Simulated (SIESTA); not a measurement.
Input and output of a self-consistent single point for a (100) slab of LiI (cut from a parent of space group no. 225; 8 atoms in the cell) (SIESTA).

Level of theory: GGA PBE, numerical atomic orbitals DZP, PseudoDojo PBE standard norm-conserving potentials (rewritten from UPF to PSML) in SIESTA.

The change in words: vacuum of 3 angstrom (first run: 14 Å). Reference geometry:
```
CELL_PARAMETERS angstrom
      4.27807     0.00000     0.00000
     -4.27807     4.27807     0.00000
      0.00000     0.00000    23.07509
ATOMIC_POSITIONS crystal
  I  0.00000 0.00000 0.30336
  I  0.00000 0.50000 0.43445
  I  0.00000 0.00000 0.56555
  I  0.00000 0.50000 0.69664
  Li 0.00000 0.00000 0.43445
  Li 0.00000 0.50000 0.30336
  Li 0.00000 0.00000 0.69664
  Li 0.00000 0.50000 0.56555
```

Reference input (self-consistent single point, DFT, GGA PBE, numerical atomic orbitals DZP, PseudoDojo PBE standard norm-conserving potentials (rewritten from UPF to PSML)): XC.functional = GGA; XC.authors = PBE; potentials = PseudoDojo PBE standard; PAO.BasisSize = DZP; PAO.EnergyShift = 0.01 Ry; MeshCutoff = 300 Ry; kgrid.MonkhorstPack = 7 7 1; OccupationFunction = FD; ElectronicTemperature = 50 meV; PAO.Polarization.NonPerturbative = true; MaxSCFIterations = 150; SCF.Mixer.Method = Broyden. This run's input differs from it in these lines:

```diff
@@ -14,3 +14,3 @@
     -4.278067000    4.278067000    0.000000000
-     0.000000000    0.000000000   23.075093000
+     0.000000000    0.000000000   12.075111000
 %endblock LatticeVectors
@@ -18,10 +18,10 @@
 %block AtomicCoordinatesAndAtomicSpecies
-     0.000000000    0.000000000    6.999990987  1
-    -2.139033500    2.139033500   10.024997229  1
-     0.000000000    0.000000000   13.050095771  1
-    -2.139033500    2.139033500   16.075102013  1
-     0.000000000    0.000000000   10.024997229  2
-    -2.139033500    2.139033500    6.999990987  2
-     0.000000000    0.000000000   16.075102013  2
-    -2.139033500    2.139033500   13.050095771  2
+     0.000000000    0.000000000    1.499994439  1
+     2.139033500    2.139033500    4.525002946  1
+     0.000000000    0.000000000    7.550108054  1
+     2.139033500    2.139033500   10.575116561  1
+     0.000000000    0.000000000    4.525002946  2
+     2.139033500    2.139033500    1.499994439  2
+     0.000000000    0.000000000   10.575116561  2
+     2.139033500    2.139033500    7.550108054  2
 %endblock AtomicCoordinatesAndAtomicSpecies
```

Output (repeated stretches shortened):

```
        iscf     Eharris(eV)        E_KS(eV)     FreeEng(eV)     dDmax    Ef(eV) dHmax(eV)
   scf:    1    -2200.412681    -2197.062082    -2197.062082  0.607002 -2.867713  0.920185
   scf:    2    -2197.234233    -2197.151964    -2197.151964  0.023848 -2.904150  0.591761
   scf:    3    -2197.264090    -2197.220693    -2197.220693  0.040691 -5.122204  0.158551
   scf:    4    -2197.221115    -2197.220917    -2197.220917  0.003444 -3.033362  0.101360
   scf:    5    -2197.221075    -2197.220998    -2197.220998  0.005107 -3.091301  0.006762
   scf:    6    -2197.221007    -2197.221003    -2197.221003  0.000432 -3.096353  0.000960
   scf:    7    -2197.221004    -2197.221004    -2197.221004  0.000032 -3.096326  0.000792
SCF Convergence by DM+H criterion
max |DM_out - DM_in|         :     0.0000317787
max |H_out - H_in|      (eV) :     0.0007919126
SCF cycle converged after 7 iterations

Using DM_out to compute the final energy and forces

siesta: E_KS(eV) =            -2197.2210

siesta: E_KS - E_eggbox =     -2197.2210

siesta: Atomic forces (eV/Ang):
     1   -0.000000   -0.000000    0.020323
     2   -0.000000    0.000000   -0.000358
     3   -0.000000    0.000000    0.000358
     4   -0.000000    0.000000   -0.020323
     5    0.000000    0.000000    0.001425
     6    0.000000    0.000000    0.007955
     7    0.000000    0.000000   -0.007955
     8    0.000000    0.000000   -0.001425
   Tot    0.000000    0.000000   -0.000000
   Max    0.020323
   Res    0.006314    sqrt( Sum f_i^2 / 3N )
   Max    0.020323    constrained

   [... lines left out ...]
siesta: FreeEng =     -2197.221004
   [... lines left out ...]
siesta:     0.001701    0.000130   -0.000000
siesta:     0.000130    0.001753   -0.000000
siesta:    -0.000000    0.000000    0.000724

siesta: Cell volume =        220.996958 Ang**3

siesta: Pressure (static):
siesta:                Solid            Molecule  Units
siesta:          -0.00001517         -0.00001090  Ry/Bohr**3
siesta:          -0.00139276         -0.00100083  eV/Ang**3
siesta:          -2.23144785         -1.60350143  kBar
```

The run converged in 7 iterations. Against the reference run the free energy drops by 61.4 meV/atom, the largest force goes from 0.244 to 0.020 eV/Å and the gap on the mesh goes from 4.259 to 4.482 eV. A vacuum of 3 Å is about as wide as the spacing between the layers, and the stacking carries on across it, so the periodic images join into nearly bulk rock-salt LiI. These changes show the surfaces vanishing, and this run's values are not those of an isolated slab.

The starting cell has typed, rounded lattice constants, without a prior relaxation at this level. The slab is cut from that crystal, and its faces are unrelaxed. Its lattice was rescaled by up to half a per cent. Spin-orbit coupling is off. Spin polarisation is off, though cut faces can carry moments; a gap of a slab can lie between surface states. Values carry the incompleteness of an atom-centred basis.

Cost on one core of a shared machine: roughly 40 s.
